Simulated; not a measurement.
The reference is NaNbO3 in the cubic perovskite structure (space group Pm-3m, No. 221; a = 3.944 Å; a model cell).

One thing is altered: every Na is replaced by K; the structure is relaxed again.

Levels (PAW): PBEsol (420 eV, no spin-orbit coupling); r2SCAN (500 eV, spin-orbit coupling left out); HSE06 (420 eV, no spin-orbit coupling).

At the geometry relaxed with PBEsol, these levels gave the following band gaps, in shuffled order: (a) 1.97 eV, (b) 2.85 eV, (c) 1.53 eV.

Question: Match each gap to its level.

Answer: (a) r2SCAN; (b) HSE06; (c) PBEsol.

Single points use the geometry relaxed with PBEsol. HSE06 was sampled on its mesh, a few special points and the semilocal edge points, so its gap is an upper bound. Stability against distortions was not tested. Many cubic perovskites are stable only at high temperature; tilts and polar distortions were not tested. This is not the structure that KNbO3 has at room temperature and ambient pressure.
